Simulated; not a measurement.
Band offsets of CdO less CaO at a (001) junction, both in the rock salt type on the lattice of CdO strained by +1 %, plain interfaces, from a 6/6 superlattice relaxed at PBE. Every level ran on that geometry; hybrids on coarser meshes.

Methods: PBE (plane waves to 420 eV, PAW); HSE06 (plane waves to 420 eV, PAW); HSE06 with spin-orbit coupling (plane waves to 420 eV, PAW). Geometries and values that name no level are of the first. Values not marked SOC have no spin–orbit coupling; PBE gaps are too small against experiment. Its k-point mesh 9×9×1, Fermi–Dirac width 0.01 eV. HSE06 ran on meshes of its own (6×6×4, 5×5×1, 5×5×4); its edges and gaps are taken over the mesh and over extra points off it, mostly where PBE has its edges.

```json
[
 {"level": "HSE06", "valence offset (eV)": "+0.48", "conduction offset (eV)": "-4.11", "alignment": "type I"},
 {"level": "HSE06+SOC", "valence offset (eV)": "+0.47", "conduction offset (eV)": "-4.10", "alignment": "type I"}
]
```

### Question
Why is there no PBE row?

### Answer
PBE closes the gap of the strained CdO: its conduction band minimum lies 0.55 eV below its valence band maximum, at another k-point. A line-up of two gapped layers can't be read from that.
